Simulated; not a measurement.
Functionals compared on the (0001) surface of wurtzite AlN, Al-terminated, 2x2 with 3 OH on 4 top atoms (bottom of the slab: 3 H on 4 bottom sites), in the program (plane waves, PAW). The structure was relaxed with PBE; the other rows are single points on it. Cutoff 420 eV (500 eV for r2SCAN).

Set-up: 49 atoms, 14.2 Å thick at the start with caps and adatoms; mesh 4x4x1; 0.025 eV smearing; dipole correction on; 8 atoms held, the rest relaxed; no symmetry held; no spin, no spin-orbit, no U. It is one candidate, not shown to be the stable structure of the face. The slab is polar and its two faces differ, so its gap and its highest filled level against the top vacuum depend on its thickness and on both faces; the gap is not that of bulk AlN (4.03 eV in PBE). These notes are the PBE run's.

```csv
functional,gap of the slab on its k-mesh (eV),highest filled level below the top vacuum level (eV),rough cost of the single point
PBE,1.82,7.10,–
r2SCAN,…,…,around 6 core-minutes (rough)
```

Complete the blanks.


- r2SCAN, gap of the slab on its k-mesh (eV): 2.47
- r2SCAN, highest filled level below the top vacuum level (eV): 7.48

The program is an electronic-structure code.
